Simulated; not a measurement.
Base system: KNbO$_{3}$ in the cubic perovskite structure (space group Pm-3m, No. 221).

```yaml
crystal:
  lattice:
    - [3.98649, 0.00000, 0.00000]
    - [0.00000, 3.98649, 0.00000]
    - [0.00000, 0.00000, 3.98649]
  atoms:
    - { symbol: K, position: [0.00000, 0.00000, 0.00000] }
    - { symbol: Nb, position: [0.50000, 0.50000, 0.50000] }
    - { symbol: O, position: [0.00000, 0.50000, 0.50000] }
    - { symbol: O, position: [0.50000, 0.50000, 0.00000] }
    - { symbol: O, position: [0.50000, 0.00000, 0.50000] }
```

Levels (PAW): PBEsol (420 eV, no spin-orbit coupling); r2SCAN (500 eV, scalar-relativistic without spin-orbit coupling); HSE06 (420 eV, without spin-orbit coupling).

One geometry, relaxed with PBEsol, under each level:

| level | band gap | lowest conduction level above the VBM at special points | pressure |
|---|---|---|---|
| PBEsol | 1.53 eV | Γ 1.53 eV; X 1.65 eV; M 4.27 eV; R 5.46 eV | 0.00 GPa |
| r2SCAN | 1.97 eV | Γ 1.97 eV; X 2.08 eV; M 4.65 eV; R 5.86 eV | 1.45 GPa |
| HSE06 | [?] | [?] | – |

**Question.** Give the withheld HSE06 results.

**Answer.** 
- HSE06, band gap: 2.85 eV
- HSE06, lowest conduction level above the VBM at special points: Γ 2.85 eV; X 2.97 eV; M 5.77 eV

Single points use the geometry relaxed with PBEsol. Their cutoffs differ, which shifts pressures a little. HSE06 gaps are upper bounds (no full band path). Whether these cells are dynamically stable was not tested. Many cubic perovskites are stable only at high temperature; tilts and polar distortions were not tested. This is not the structure that KNbO3 has at room temperature and ambient pressure.
